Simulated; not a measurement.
The starting structures come from a database of crystals and need not be the phases stable at ambient conditions.

Inside the gap of an insulator the Bloch states are evanescent, with a wavenumber k + iκ along the transport direction.

Consider the following.

```yaml
crystal:
  lattice:
    - [4.44022, 0.00000, 0.00000]
    - [-2.22011, 3.84534, 0.00000]
    - [2.22011, 1.28178, 3.62542]
  atoms:
    - { symbol: Sr, position: [0.00000, 0.00000, 0.00000] }
    - { symbol: Se, position: [0.00000, 0.50000, 0.50000] }
```

The cell is taken as given.

Transport runs along the normal of the first two printed cell vectors, the (111) plane of the conventional cell.

No gap correction and no spin-orbit coupling; mid-gap is the computed energy nearest the middle.

Task: Give the band gap and the smallest decay constant κ at mid-gap that r2SCAN run with an electronic-structure code yields.

Result: Gap 2.68 eV on a 10×10×10 mesh; κ = 0.224 1/Å, at the zone centre.
